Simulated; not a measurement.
Base system: an 8-atom supercell of GeS in the GeS type structure (space group Pnma, No. 62; a = 10.6609 Å, b = 3.6812 Å, c = 4.3557 Å; layered, stacked along the Cartesian x axis) at its relaxed geometry.

Computed with PBE-D3(BJ)/PAW, no SOC.

Base values:

| Property | Result |
|---|---|
| Pressure | 0.0 GPa |

Now apply this change: one Ge atom is added in an open site, starting 2.00 Å from the nearest host atom, atoms relaxed at fixed cell, starting from a slightly rattled geometry.

What happens to the final site of the added atom, largest displacement of a host atom from its site in the perfect cell and pressure?

The final site of the added atom comes out as 3 S at 2.44–2.73 Å and 4 Ge at 2.60–3.20 Å; the largest displacement of a host atom from its site in the perfect cell comes out as 1.65 Å; the pressure goes from zero to 4.3 GPa.

The cell is small, so the values are those of an ordered compound at a high defect concentration; dilute-limit values will differ. The mesh was chosen for an insulator and is coarse for the gapless case. Starting moments died away, wholly or in part, for Ge interstitial (started 2.00 Å from the nearest host atom); another magnetic solution may exist. The defect cell is spin-polarised and ends with 0.0 μB. The D3 term's C6 switches between coordination references near this geometry, which can add small steps to energies.
